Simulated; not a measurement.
Start of a relaxation of rock-salt TiN (1 1 0) on polar orthorhombic HfO2 (1 1 0), 1 Mg on Ti sites at each interface (film strained to the substrate, started from cuts of the bulks and a machine-learned relaxation; slabs Hf12O26 and N18Ti16Mg2, which can lie off the formulas), prepared with a machine-learned potential:

```yaml
crystal:
  lattice:
    - [7.32944, 0.00000, -0.09391]
    - [0.00000, 5.10122, 0.01929]
    - [-0.29517, 0.08739, 23.11612]
  atoms:
    - { symbol: Hf, position: [0.87490, 0.30453, 0.09190] }
    - { symbol: Hf, position: [0.57922, 0.78107, 0.18047] }
    - { symbol: Hf, position: [0.06333, 0.79357, 0.16869] }
    - { symbol: Hf, position: [0.34796, 0.30456, 0.09574] }
    - { symbol: O, position: [0.42901, 0.13432, 0.16625] }
    - { symbol: O, position: [0.83416, 0.61053, 0.02984] }
    - { symbol: O, position: [0.49382, 0.64094, 0.10015] }
    - { symbol: O, position: [0.57856, 0.15706, 0.05413] }
    - { symbol: O, position: [0.82040, 0.54347, 0.15935] }
    - { symbol: O, position: [0.80558, 0.04300, 0.16501] }
    - { symbol: O, position: [0.09288, 0.05527, 0.09620] }
    - { symbol: O, position: [0.11362, 0.53088, 0.10201] }
    - { symbol: Hf, position: [0.35674, 0.28432, 0.24964] }
    - { symbol: Hf, position: [0.06679, 0.77781, 0.33525] }
    - { symbol: Hf, position: [0.55830, 0.78417, 0.32999] }
    - { symbol: Hf, position: [0.84878, 0.28288, 0.24313] }
    - { symbol: O, position: [0.92486, 0.13563, 0.32126] }
    - { symbol: O, position: [0.31209, 0.63565, 0.19803] }
    - { symbol: O, position: [0.98891, 0.64228, 0.25462] }
    - { symbol: O, position: [0.10922, 0.14665, 0.21866] }
    - { symbol: O, position: [0.31847, 0.53393, 0.31850] }
    - { symbol: O, position: [0.30112, 0.02986, 0.32456] }
    - { symbol: O, position: [0.59492, 0.02848, 0.25765] }
    - { symbol: O, position: [0.61160, 0.52604, 0.25191] }
    - { symbol: Hf, position: [0.84968, 0.27794, 0.41016] }
    - { symbol: Hf, position: [0.55506, 0.80237, 0.48386] }
    - { symbol: Hf, position: [0.03780, 0.77461, 0.48467] }
    - { symbol: Hf, position: [0.33454, 0.27514, 0.39892] }
    - { symbol: O, position: [0.42501, 0.13453, 0.47415] }
    - { symbol: O, position: [0.80484, 0.63787, 0.35695] }
    - { symbol: O, position: [0.48210, 0.63269, 0.41168] }
    - { symbol: O, position: [0.60356, 0.13366, 0.37669] }
    - { symbol: O, position: [0.82052, 0.53034, 0.48051] }
    - { symbol: O, position: [0.80407, 0.01267, 0.47649] }
    - { symbol: O, position: [0.09299, 0.02603, 0.41731] }
    - { symbol: O, position: [0.10523, 0.52397, 0.41063] }
    - { symbol: O, position: [0.32219, 0.67090, 0.52238] }
    - { symbol: O, position: [0.05519, 0.93235, 0.56656] }
    - { symbol: N, position: [0.45861, 0.08049, 0.63495] }
    - { symbol: N, position: [0.78090, 0.73348, 0.63850] }
    - { symbol: N, position: [0.11300, 0.39556, 0.63693] }
    - { symbol: N, position: [0.12170, 0.90416, 0.69476] }
    - { symbol: N, position: [0.46031, 0.56419, 0.69542] }
    - { symbol: N, position: [0.78868, 0.23595, 0.69582] }
    - { symbol: N, position: [0.13097, 0.40080, 0.76232] }
    - { symbol: N, position: [0.46398, 0.06554, 0.76301] }
    - { symbol: N, position: [0.79722, 0.73405, 0.76396] }
    - { symbol: N, position: [0.80287, 0.23109, 0.82765] }
    - { symbol: N, position: [0.13841, 0.89660, 0.82653] }
    - { symbol: N, position: [0.47036, 0.56740, 0.82765] }
    - { symbol: N, position: [0.81357, 0.72667, 0.89388] }
    - { symbol: N, position: [0.14504, 0.39660, 0.89559] }
    - { symbol: N, position: [0.47022, 0.06976, 0.89278] }
    - { symbol: N, position: [0.46896, 0.54804, 0.95724] }
    - { symbol: N, position: [0.83101, 0.24715, 0.94994] }
    - { symbol: N, position: [0.14907, 0.89318, 0.95391] }
    - { symbol: Ti, position: [0.28944, 0.23373, 0.69200] }
    - { symbol: Ti, position: [0.61826, 0.90220, 0.69471] }
    - { symbol: Ti, position: [0.96260, 0.56792, 0.69465] }
    - { symbol: Mg, position: [0.27510, 0.74298, 0.60557] }
    - { symbol: Ti, position: [0.61972, 0.40292, 0.63986] }
    - { symbol: Ti, position: [0.96153, 0.05903, 0.63318] }
    - { symbol: Ti, position: [0.97159, 0.56462, 0.82799] }
    - { symbol: Ti, position: [0.30270, 0.23282, 0.82526] }
    - { symbol: Ti, position: [0.63764, 0.89795, 0.82984] }
    - { symbol: Ti, position: [0.96388, 0.06549, 0.76293] }
    - { symbol: Ti, position: [0.29701, 0.73396, 0.76092] }
    - { symbol: Ti, position: [0.63164, 0.39995, 0.76506] }
    - { symbol: Mg, position: [0.58855, 0.77999, 0.02546] }
    - { symbol: Ti, position: [0.95811, 0.58273, 0.95988] }
    - { symbol: Ti, position: [0.31746, 0.22279, 0.95022] }
    - { symbol: Ti, position: [0.64434, 0.39745, 0.89933] }
    - { symbol: Ti, position: [0.97350, 0.06242, 0.89560] }
    - { symbol: Ti, position: [0.31383, 0.72805, 0.89667] }
```

Method: PBE (plane waves to 420 eV, PAW). Scalar-relativistic, without spin–orbit coupling; the runs are not spin-polarised. Its k-point mesh 4×5×1, Fermi–Dirac width 0.05 eV.

Held fixed: cell quantities a, b, gamma; free forces relaxed under 0.04 eV/Å.

What does it relax into, and how much energy is released?

The energy falls by 4.232 eV, and the end has space group P1.

```yaml
crystal:
  lattice:
    - [7.32950, 0.00000, -0.08856]
    - [-0.00047, 5.10122, -0.01858]
    - [-0.28113, -0.08334, 22.89503]
  atoms:
    - { symbol: Hf, position: [0.85649, 0.36637, 0.06173] }
    - { symbol: Hf, position: [0.58939, 0.71689, 0.17153] }
    - { symbol: Hf, position: [0.08618, 0.79519, 0.14231] }
    - { symbol: Hf, position: [0.32478, 0.27781, 0.09393] }
    - { symbol: O, position: [0.37165, 0.93175, 0.13459] }
    - { symbol: O, position: [0.83082, 0.74565, 0.03231] }
    - { symbol: O, position: [0.57820, 0.50447, 0.09287] }
    - { symbol: O, position: [0.45134, 0.12766, 0.02521] }
    - { symbol: O, position: [0.88634, 0.51080, 0.15775] }
    - { symbol: O, position: [0.77898, 0.99970, 0.16058] }
    - { symbol: O, position: [0.06161, 0.09998, 0.08914] }
    - { symbol: O, position: [0.13400, 0.55179, 0.06479] }
    - { symbol: Hf, position: [0.31762, 0.25777, 0.25304] }
    - { symbol: Hf, position: [0.03949, 0.73813, 0.33680] }
    - { symbol: Hf, position: [0.57563, 0.76670, 0.32128] }
    - { symbol: Hf, position: [0.85862, 0.23185, 0.23023] }
    - { symbol: O, position: [0.83482, 0.96540, 0.29810] }
    - { symbol: O, position: [0.31046, 0.47752, 0.17681] }
    - { symbol: O, position: [0.06029, 0.46084, 0.27339] }
    - { symbol: O, position: [0.10900, 0.02232, 0.21705] }
    - { symbol: O, position: [0.38560, 0.46827, 0.32861] }
    - { symbol: O, position: [0.26587, 0.98687, 0.33023] }
    - { symbol: O, position: [0.50477, 0.95771, 0.24522] }
    - { symbol: O, position: [0.62738, 0.47144, 0.24278] }
    - { symbol: Hf, position: [0.77403, 0.28702, 0.42507] }
    - { symbol: Hf, position: [0.56239, 0.77430, 0.49284] }
    - { symbol: Hf, position: [0.02807, 0.82975, 0.48624] }
    - { symbol: Hf, position: [0.30222, 0.22906, 0.40428] }
    - { symbol: O, position: [0.31630, 0.96604, 0.47318] }
    - { symbol: O, position: [0.78784, 0.54657, 0.35731] }
    - { symbol: O, position: [0.50985, 0.45662, 0.44198] }
    - { symbol: O, position: [0.57981, 0.00758, 0.39368] }
    - { symbol: O, position: [0.82888, 0.55458, 0.48876] }
    - { symbol: O, position: [0.77785, 0.03721, 0.49788] }
    - { symbol: O, position: [0.00891, 0.05284, 0.40992] }
    - { symbol: O, position: [0.12186, 0.54886, 0.41569] }
    - { symbol: O, position: [0.48992, 0.62570, 0.56701] }
    - { symbol: O, position: [0.09396, 0.92607, 0.56795] }
    - { symbol: N, position: [0.47328, 0.13360, 0.63832] }
    - { symbol: N, position: [0.79524, 0.77913, 0.64004] }
    - { symbol: N, position: [0.11945, 0.42335, 0.63817] }
    - { symbol: N, position: [0.13286, 0.94524, 0.69610] }
    - { symbol: N, position: [0.46995, 0.61586, 0.69650] }
    - { symbol: N, position: [0.80043, 0.28028, 0.69708] }
    - { symbol: N, position: [0.13888, 0.44840, 0.76276] }
    - { symbol: N, position: [0.47413, 0.11641, 0.76433] }
    - { symbol: N, position: [0.80557, 0.78327, 0.76562] }
    - { symbol: N, position: [0.81138, 0.28830, 0.83309] }
    - { symbol: N, position: [0.14429, 0.95109, 0.82858] }
    - { symbol: N, position: [0.47903, 0.61598, 0.83012] }
    - { symbol: N, position: [0.82021, 0.79058, 0.89781] }
    - { symbol: N, position: [0.14777, 0.45527, 0.89778] }
    - { symbol: N, position: [0.47971, 0.11858, 0.89394] }
    - { symbol: N, position: [0.47147, 0.59012, 0.95452] }
    - { symbol: N, position: [0.84336, 0.31167, 0.96758] }
    - { symbol: N, position: [0.15472, 0.95610, 0.95425] }
    - { symbol: Ti, position: [0.29836, 0.28076, 0.69389] }
    - { symbol: Ti, position: [0.63250, 0.95993, 0.69508] }
    - { symbol: Ti, position: [0.96977, 0.60229, 0.69541] }
    - { symbol: Mg, position: [0.29609, 0.77893, 0.61823] }
    - { symbol: Ti, position: [0.61842, 0.46488, 0.63579] }
    - { symbol: Ti, position: [0.97493, 0.08814, 0.63424] }
    - { symbol: Ti, position: [0.98258, 0.61650, 0.83001] }
    - { symbol: Ti, position: [0.30749, 0.28633, 0.82715] }
    - { symbol: Ti, position: [0.64734, 0.94966, 0.83380] }
    - { symbol: Ti, position: [0.96804, 0.11824, 0.76542] }
    - { symbol: Ti, position: [0.30683, 0.78255, 0.76232] }
    - { symbol: Ti, position: [0.64313, 0.44789, 0.76631] }
    - { symbol: Mg, position: [0.56363, 0.78293, 0.02436] }
    - { symbol: Ti, position: [0.97732, 0.67246, 0.96179] }
    - { symbol: Ti, position: [0.33496, 0.25780, 0.95350] }
    - { symbol: Ti, position: [0.65221, 0.46025, 0.90003] }
    - { symbol: Ti, position: [0.97420, 0.13786, 0.90196] }
    - { symbol: Ti, position: [0.31901, 0.77394, 0.89585] }
```
